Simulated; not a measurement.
The parent structure is BN in the zinc blende structure (space group F-43m, No. 216; a = 3.606 Å). Axes: x, y, z lie along the cube axes.

Structures relaxed with the program, PBEsol, PAW, cutoff 420 eV, no spin-orbit coupling.

Base:

Simulated powder pattern, Cu Kα, λ = 1.54184 Å (kinematic, ideal powder, no thermal factors, no anomalous dispersion; the 14 strongest lines at most, above 2 %, up to 2θ = 90°):

| 2θ (°) | I/Imax (%) | hkl |
|---|---|---|
| 43.47 | 100 | (111) |
| 50.63 | 4.8 | (200) |
| 74.42 | 37 | (220) |

The change: strain tensor (xx, yy, zz, yz, xz, xy) = (−0.73, −0.68, −1.49, +1.49, −0.37, −1.13) %, atoms relaxed at fixed cell.

Question: Where do the lines fall after the change?

Answer: 
Simulated powder pattern, Cu Kα, λ = 1.54184 Å (kinematic, ideal powder, no thermal factors, no anomalous dispersion; the 14 strongest lines at most, above 2 %, up to 2θ = 90°):

| 2θ (°) | I/Imax (%) | hkl |
|---|---|---|
| 43.01 | 100 | (-1 1 1) |
| 43.92 | 93 | (111) |
| 44.16 | 91 | (1 -1 1) |
| 44.63 | 89 | (1 1 -1) |
| 51.04 | 12 | (200) |
| 51.47 | 5.7 | (002) |
| 74.08 | 49 | (2 -2 0) |
| 75.12 | 24 | (2 0 -2) |
| 75.74 | 23 | (202) |
| 76.06 | 23 | (220) |
| 76.74 | 22 | (0 2 -2) |
| 89.51 | 7.6 | (-1 3 1) |

The indices refer to the base's conventional cell; one index is shown for lines that coincide. The space group is now P1 (No. 1).

Whether these cells are dynamically stable was not tested.
